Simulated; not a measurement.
## Alloy series in KTaO3

Base system: KTaO3 in the cubic perovskite structure (space group Pm-3m, No. 221; a = 3.985 Å).

The other end (x = 1) is ScTaO3 in the cubic perovskite structure (space group Pm-3m, No. 221; a hypothetical phase, not in the database extracts checked): 12.33 Å³/atom, gap zero; this end may not be an ambient phase.

Sc replaces a fraction x of K; each row is one arrangement (x, atoms in the cell, starting space group or random), fully relaxed.

Level of theory: plane-wave PAW DFT at the PBEsol level (unnamed code 420 eV), no spin-orbit coupling.

Notes on the quantities. mixing energy: to 0.01 eV only: unlike meshes or grids; against an end that may be hypothetical.

```json
[
 {"change": "base", "mixing energy": "–", "volume per atom": "12.66 Å³"},
 {"change": "x(Sc) = 0.5, 10 atoms, P4/mmm (K and Sc in alternate layers along c)", "mixing energy": "-0.06 eV/atom", "volume per atom": "12.47 Å³"},
 {"change": "x(Sc) = 0.5, 10 atoms, P4/mmm (K and Sc in columns along c, alternating as a checkerboard in the plane)", "mixing energy": "-0.05 eV/atom", "volume per atom": "12.48 Å³"},
 {"change": "x(Sc) = 0.5, 10 atoms, Fm-3m", "mixing energy": "(withheld)", "volume per atom": "(withheld)"}
]
```

Task: Some entries are withheld; estimate them.

Result: 
- x(Sc) = 0.5, 10 atoms, Fm-3m, mixing energy: -0.03 eV/atom
- x(Sc) = 0.5, 10 atoms, Fm-3m, volume per atom: 12.49 Å³

Each cell is one ordered arrangement of few atoms, which overstates ordering effects compared with a random alloy. Spin-orbit coupling, missing from the scalar runs, can matter with Ta. Stability against distortions was not tested. No Hubbard U is applied, and correlation can decide whether such a compound is a metal. All final runs are without spin polarisation.
